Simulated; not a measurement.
SiC, response to strain

The reference is SiC in the zinc blende structure (space group F-43m, No. 216; a = 4.380 Å). Axes: x, y, z lie along the cube axes.

Strains are applied to the cell and any free atomic positions relax.

Level of theory: PBE, PAW, cutoff 420 eV, spin-orbit coupling left out.

```tsv
change	band gap	smallest direct gap	shortest interatomic distance
base	1.37 eV	4.53 eV	1.896 Å
tensor shear ε_xy = +0.29 %	1.34 eV	4.48 eV	1.894 Å
tensor shear ε_xy = +1.71 %	1.15 eV	4.17 eV	1.883 Å
tensor shear ε_xy = +2.00 %	1.10 eV	4.10 eV	1.881 Å
tensor shear ε_xy = +1.43 %	1.19 eV	4.24 eV	1.885 Å
tensor shear ε_xy = +0.57 %	1.31 eV	4.42 eV	1.892 Å
tensor shear ε_xy = +0.86 %	1.28 eV	4.36 eV	1.890 Å
tensor shear ε_xy = +1.14 %	1.24 eV	4.30 eV	1.888 Å
```

No phonon test of stability was made.
